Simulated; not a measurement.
Where the default PAW files enter, the runs use the earlier of the program's two default sets.

By LDA and PBEsol, the system below comes out a metal.

Input:

```
CELL_PARAMETERS angstrom
      3.17671     0.00000     0.00000
      0.00000     6.37147     0.00000
      0.00000     3.18574     3.18574
ATOMIC_POSITIONS crystal
  Ir 0.50000 0.50000 0.00000
  Ir 0.00000 0.00000 0.00000
  O  0.00000 0.30866 0.38268
  O  0.00000 0.69134 0.61732
  O  0.50000 0.19134 0.00000
  O  0.50000 0.80866 0.00000
```

Space group of this cell: P4_2/mnm, rutile. The cell is taken as given; by PBEsol its mean pressure is -6.4 GPa.

The current runs along the normal of the first two printed vectors, the (110) plane. All runs by the program, plane waves and PAW, without spin-orbit coupling; the base is PBEsol.

```csv
run,mean pressure (GPa),"G/A, both spins (10¹⁵ S/m²)"
base,-6.4,0.65
all lengths scaled by 0.98,12.9,___
all lengths scaled by 1.02,-20.6,0.62
lda in place of pbesol,-13.2,___
"lengths across the current scaled by 0.98, ions clamped",6.7,0.63
"lengths across the current scaled by 1.02, ions clamped",-16.7,0.62
"lengths along the current scaled by 0.97, ions clamped",2.0,0.65
"lengths along the current scaled by 1.03, ions clamped",-12.9,0.58
```

Problem. Complete the blanks.

Solution. 
- all lengths scaled by 0.98, G/A, both spins (10¹⁵ S/m²): 0.67
- lda in place of pbesol, G/A, both spins (10¹⁵ S/m²): 0.64
